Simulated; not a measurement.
NaYS₂ (R-3m), the program with PBEsol, rigid bands. Band gap 2.14 eV, N_c = 4.22e19 cm⁻³ and N_v = 6.61e19 cm⁻³ at 300 K, conductivity masses along y (a = (1.97, 1.14, 6.59) Å; b = (-1.97, 1.14, 6.59) Å; c = (0.00, -2.27, 6.59) Å) of 0.494 mₑ (electrons) and 0.704 mₑ (holes). Take k_BT = 0.02585 eV.

A film of it is 5 nm thick, with its normal along the direction named. Estimate the confinement energies in an infinite well.

ħ²π²/(2m t²) = 0.376 eV·nm²/(m/mₑ × t²) gives 30.4 meV for electrons and 21.4 meV for holes, so the gap would widen to about 2.19 eV. Finite barriers and nonparabolic bands lower this, and with several valleys or bands the heaviest mass along the normal sets the lowest level, not this average.

What thermal injection velocity √(2k_BT/πm) limits a ballistic channel along the direction named?

7.65e6 cm/s for electrons and 6.41e6 cm/s for holes, a ratio of √(m_h/m_e) = 1.19, for dilute carriers.

What built-in voltage has an abrupt junction with N_A = 1e16 and N_D = 1e17 cm⁻³, all dopants ionised?

V_bi = E_g/e − (k_BT/e) ln(N_c N_v/(N_A N_D)) = 2.14 − 0.02585 × 14.84 = 1.76 V, for the computed gap.

Rigid bands with the computed gap; masses take one relaxation time for all states. Spin-orbit coupling is left out; where it splits the top of the valence band, N_v and the p-type Seebeck coefficient come out somewhat high without it.

Formula and space group known from diffraction (Crystallography Open Database), not checked to be the room-temperature form: NaYS2 (R-3m).
